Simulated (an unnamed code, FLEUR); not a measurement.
A FLEUR input for a self-consistent single point of ScCuO2 (P6_3/mmc, 8 atoms in the cell) (DFT, LDA (Perdew-Zunger), all-electron FLAPW (FLEUR), scalar-relativistic valence):

Input of the input generator:

```
ScCuO2 crystal
&input film=f /
6.0875260358 -0.0000000215 0.0000000000
-3.0437629993 5.2719522039 0.0000000000
0.0000000000 0.0000000000 21.5052722709
1.0
1.0 1.0 1.0

8
21 0.0000000000 0.0000000000 -0.0000000000
21 0.0000000000 0.0000000000 0.5000000000
29 0.6666666667 0.3333333333 0.7500000000
29 0.3333333333 0.6666666667 0.2500000000
8 0.3333333333 0.6666666667 0.4103400000
8 0.6666666667 0.3333333333 0.5896600000
8 0.6666666667 0.3333333333 0.9103400000
8 0.3333333333 0.6666666667 0.0896600000

&comp jspins=1 /
&exco xctyp='pz' /
&kpt div1=11 div2=11 div3=3 /
&end /
```

```xml
<?xml version="1.0" encoding="UTF-8" standalone="no"?>
<fleurInput fleurInputVersion="0.39">
   <comment>
      ScCuO2 crystal                                                                                      
   </comment>
   <calculationSetup>
      <cutoffs Kmax="4.7" Gmax="14.1" GmaxXC="14.1" numbands="0"/>
      <scfLoop itmax="80" minDistance="0.00001" maxIterBroyd="40" imix="Anderson" alpha="0.05" precondParam="0.0" spinf="2.0"/>
      <coreElectrons ctail="T" frcor="F" kcrel="0" coretail_lmax="0"/>
      <xcFunctional name="pz" relativisticCorrections="F"/>
      <magnetism jspins="1"/>
      <soc l_soc="F" theta="0.0" phi="0.0" spav="F"/>
      <expertModes spex="0" secvar="F"/>
      <geometryOptimization l_f="T" forcealpha="1.0" forcemix="BFGS" epsdisp="0.00001" epsforce="0.00001"/>
      <ldaU l_linMix="F" mixParam="0.05" spinf="1.0"/>
   </calculationSetup>
   <cell>
      <bzIntegration valenceElectrons="68.0" mode="hist" fermiSmearingEnergy="0.00183747">
         <kPointListSelection listName="default-1"/>
         <!-- k-points included here -->
         <xi:include xmlns:xi="http://www.w3.org/2001/XInclude" href="kpts.xml"> </xi:include>
      </bzIntegration>
      <!-- symmetry operations included here -->
      <xi:include xmlns:xi="http://www.w3.org/2001/XInclude" href="sym.xml"> </xi:include>
      <bulkLattice scale="1.0">
         <bravaisMatrix>
            <row-1>    6.0875260357999998    -0.0000000215000000     0.0000000000000000</row-1>
            <row-2>   -3.0437629993000002     5.2719522038999997     0.0000000000000000</row-2>
            <row-3>    0.0000000000000000     0.0000000000000000    21.5052722709000008</row-3>
         </bravaisMatrix>
      </bulkLattice>
   </cell>
   <atomSpecies>
      <species name="Scandium (Sc)" element="Sc" atomicNumber="21">
         <mtSphere radius="2.58" gridPoints="889" logIncrement="0.014"/>
         <atomicCutoffs lmax="10" lnonsphr="8"/>
         <electronConfig flipSpins="F">
            <coreConfig>(1s1/2) (2s1/2) (2p1/2) (2p3/2)</coreConfig>
            <valenceConfig>(3s1/2) (3p1/2) (3p3/2) (4s1/2) (3d3/2) (3d5/2)</valenceConfig>
            <stateOccupation state="(3d3/2)" spinUp="0.2" spinDown="0.2"/>
            <stateOccupation state="(3d5/2)" spinUp="0.3" spinDown="0.3"/>
         </electronConfig>
         <energyParameters s="4" p="4" d="3" f="4"/>
         <lo type="SCLO" l="0" n="3" eDeriv="0"/>
         <lo type="SCLO" l="1" n="3" eDeriv="0"/>
      </species>
      <species name="Copper (Cu)" element="Cu" atomicNumber="29">
         <mtSphere radius="2.06" gridPoints="711" logIncrement="0.017"/>
         <atomicCutoffs lmax="8" lnonsphr="6"/>
         <electronConfig flipSpins="F">
            <coreConfig>(1s1/2) (2s1/2) (2p1/2) (2p3/2) (3s1/2) (3p1/2) (3p3/2)</coreConfig>
            <valenceConfig>(4s1/2) (3d3/2) (3d5/2)</valenceConfig>
            <stateOccupation state="(4s1/2)" spinUp="0.5" spinDown="0.5"/>
         </electronConfig>
         <energyParameters s="4" p="4" d="3" f="4"/>
         <lo type="HELO" l="2" n="4" eDeriv="0"/>
      </species>
      <species name="Oxygen (O)" element="O" atomicNumber="8">
         <mtSphere radius="1.16" gridPoints="401" logIncrement="0.026"/>
         <atomicCutoffs lmax="6" lnonsphr="4"/>
         <electronConfig flipSpins="F">
            <coreConfig>(1s1/2)</coreConfig>
            <valenceConfig>(2s1/2) (2p1/2) (2p3/2)</valenceConfig>
            <stateOccupation state="(2p1/2)" spinUp="0.6666666666667" spinDown="0.6666666666667"/>
            <stateOccupation state="(2p3/2)" spinUp="1.3333333333333" spinDown="1.3333333333333"/>
         </electronConfig>
         <energyParameters s="2" p="2" d="3" f="4"/>
      </species>
   </atomSpecies>
   <atomGroups>
      <atomGroup species="Scandium (Sc)">
         <relPos label="                   1">.0000000000 .0000000000 .0000000000</relPos>
         <relPos label="                   2">.0000000000 .0000000000 1.000/2.000</relPos>
         <force calculate="T" relaxXYZ="TTT"/>
      </atomGroup>
      <atomGroup species="Copper (Cu)">
         <relPos label="                   3">-1.000/3.000 1.000/3.000 -1.000/4.000</relPos>
         <relPos label="                   4">1.000/3.000 -1.000/3.000 1.000/4.000</relPos>
         <force calculate="T" relaxXYZ="TTT"/>
      </atomGroup>
      <atomGroup species="Oxygen (O)">
         <relPos label="                   5">1.000/3.000 -1.000/3.000 .4103400000</relPos>
         <relPos label="                   6">-1.000/3.000 1.000/3.000 -.4103400000</relPos>
         <relPos label="                   7">-1.000/3.000 1.000/3.000 -.0896600000</relPos>
         <relPos label="                   8">1.000/3.000 -1.000/3.000 .0896600000</relPos>
         <force calculate="T" relaxXYZ="TTT"/>
      </atomGroup>
   </atomGroups>
   <output dos="F" band="F" slice="F">
      <checks vchk="F" cdinf="F"/>
      <bandDOS minEnergy="-.5*Htr" maxEnergy="0.5*Htr" sigma="0.015" storeEVData="T"/>
      <vacuumDOS vacdos="F" integ="F" star="F" nstars="0" locx1="0.0" locy1="0.0" locx2="0.0" locy2="0.0" nstm="0" tworkf="0.0"/>
      <unfoldingBand unfoldBand="F" supercellX="1" supercellY="1" supercellZ="1"/>
      <plotting iplot="0" polar="F">
         <plot TwoD="T" vec1="  1.0  0.0  0.0" vec2="  0.0  1.0  0.0" vec3="  0.0  0.0  1.0" zero="  0.0  0.0  0.0" file="plot"/>
      </plotting>
      <chargeDensitySlicing numkpt="0" minEigenval="0.0" maxEigenval="0.0" nnne="0" pallst="F"/>
      <specialOutput eonly="F"/>
      <magneticCircularDichroism mcd="F" energyLo="-10.0" energyUp="0.0"/>
   </output>
  <!-- We include the file relax.xml here to enable relaxations (see documentation) -->
  <xi:include xmlns:xi="http://www.w3.org/2001/XInclude" href="relax.xml"> <xi:fallback/> </xi:include>
</fleurInput>
```

**Question.** Translate this input to the unnamed code.

**Answer.** This is the input that was run; spellings and numerical settings could be chosen otherwise.

Unnamed-code input:
```yaml
crystal:
  lattice:
    - [3.22138000, 0.00000000, 0.00000000]
    - [-1.61069000, 2.78979700, 0.00000000]
    - [0.00000000, 0.00000000, 11.38010000]
  atoms:
    - { symbol: Sc, position_ang: [0.00000000, 0.00000000, 0.00000000] }
    - { symbol: Sc, position_ang: [0.00000000, 0.00000000, 5.69005000] }
    - { symbol: Cu, position_ang: [1.61069161, 0.92993140, 8.53507500] }
    - { symbol: Cu, position_ang: [-0.00000161, 1.85986560, 2.84502500] }
    - { symbol: O, position_ang: [-0.00000161, 1.85986560, 4.66971023] }
    - { symbol: O, position_ang: [1.61069161, 0.92993140, 6.71038977] }
    - { symbol: O, position_ang: [1.61069161, 0.92993140, 10.35976023] }
    - { symbol: O, position_ang: [-0.00000161, 1.85986560, 1.02033977] }
basis:
  ecutwfc: 420.0 eV
kpoints:
  mp_grid:
    grid: [11, 11, 3]
hamiltonian:
  xc: lda
  pseudopotentials:
    paw: { folder: ./paw }
    kind: paw
scf:
  occupations:
    method: fermi_dirac
    width: 0.05 eV
output:
  forces: true
  eigenvalues: true
  stress: true
```

Basis, cutoffs, solver keys and any potentials are the target program's own. This input uses DFT, LDA (PW92), plane waves, PAW files made with PBE. LDA parametrisations can differ slightly between programs.

The starting cell comes from a database of computed structures (which also holds hypothetical and non-ambient phases and stackings), without a prior relaxation at this level.
